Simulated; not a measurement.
The starting structures come from a database of crystals and need not be the phases stable at ambient conditions.

By PBEsol, the system below comes out a metal.

Input:

```xyz
2
Lattice="3.4211 0.0000 0.0000 0.0000 3.4211 0.0000 0.0000 0.0000 3.4211" Properties=species:S:1:pos:R:3 pbc="T T T"
Sc     1.7105     1.7105     1.7105
Ag     0.0000     0.0000     0.0000
```

Space group of this cell: Pm-3m, CsCl type. The cell is taken as given; by PBEsol its mean pressure is -2.9 GPa.

G/A is the ballistic conductance of the perfect crystal per area, without scattering. The current runs along the normal of the first two printed vectors, the (001) plane. All runs by the program, plane waves and PAW, without spin-orbit coupling; the base is PBEsol.

```tsv
run	mean pressure (GPa)	G/A, both spins (10¹⁵ S/m²)
base	-2.9	0.69
all lengths scaled by 0.98	2.6	[?]
all lengths scaled by 1.02	-7.0	0.64
lengths across the current scaled by 0.98, ions clamped	0.6	[?]
lengths across the current scaled by 1.02, ions clamped	-5.7	0.62
lengths along the current scaled by 0.97, ions clamped	-0.3	0.62
lengths along the current scaled by 1.03, ions clamped	-5.1	[?]
```

Q: Complete the blanks.

A: 
- all lengths scaled by 0.98, G/A, both spins (10¹⁵ S/m²): 0.71
- lengths across the current scaled by 0.98, ions clamped, G/A, both spins (10¹⁵ S/m²): 0.70
- lengths along the current scaled by 1.03, ions clamped, G/A, both spins (10¹⁵ S/m²): 0.67
